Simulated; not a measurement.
For SnS (model structure, from the WC type, P-6m2, No. 187), PBE (plane waves, PAW) gives:

lattice parameter a: 3.913 Å
c axis length: 3.764 Å
formation enthalpy: -0.301 eV/atom

Problem. What does PBE-D3(BJ) (PAW) give for the same quantities?

Solution. 
- lattice constant a: 3.809 Å (shrinks by 2.7 %)
- lattice parameter c: 3.764 Å (is nearly the same)
- formation enthalpy: -0.348 eV/atom (moves by -0.047 eV/atom)

Changes are worked out from the printed values.

Unless a cell is named, each level is at its own relaxed cell (PBE 24.95, PBE-D3(BJ) 23.65 Å³/atom). In the PBE-D3(BJ) cell an interatomic distance lies near a switch of the dispersion term, which can move the relaxed cell.

Levels without +SOC leave out spin–orbit coupling, which shifts energies and cells of such heavy elements.

The program's density-functional and Hartree–Fock values are scalar-relativistic unless marked +SOC, with PAW data made under PBE.

A model structure was made by putting elements into a prototype or built by hand; it is no filed structure, need not be a known phase, and can be a saddle point held by its symmetry.
